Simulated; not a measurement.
## Hypothetical P4_2/mnm MgO: carrier doping

The reference is MgO (space group P4_2/mnm, No. 136; a = 5.510 Å, c = 3.276 Å; a hypothetical phase, not in the database extracts checked).

Carriers are added at fixed cell with a uniform background, and the atoms are relaxed within that cell at each doping. All runs are without spin polarisation; magnetic states, which dense holes in flat oxygen 2p bands can favour, were not tried; the Fermi–Dirac width is that of 300 K.

Level of theory: Kohn–Sham DFT with the PBEsol functional, run with PAW and 420 eV plane waves, no spin-orbit coupling.

Notes on the quantities. Fermi level from band edge: Fermi level relative to the doped band's edge (positive inside the band; to 0.05 eV).

| variant | Fermi level from band edge | gap between the host's bands |
|---|---|---|
| undoped | – | 3.36 eV |
| electrons 2.0×10^21 cm⁻³ | +1.25 eV | 3.28 eV |
| electrons 3.0×10^21 cm⁻³ | +1.50 eV | 3.24 eV |
| electrons 5.0×10^21 cm⁻³ | +2.00 eV | 3.17 eV |
| electrons 1.0×10^22 cm⁻³ | +2.70 eV | 2.99 eV |
| holes 2.0×10^21 cm⁻³ | +0.05 eV | 3.47 eV |
| holes 3.0×10^21 cm⁻³ | +0.10 eV | 3.52 eV |
| holes 5.0×10^21 cm⁻³ | +0.10 eV | 3.63 eV |
| holes 1.0×10^22 cm⁻³ | +0.15 eV | 3.89 eV |

Carriers are added with a uniform compensating background; total energy and stress of such cells depend on the potential's zero and are not compared; many-body gap narrowing is missing at this level. No phonon test of stability was made.
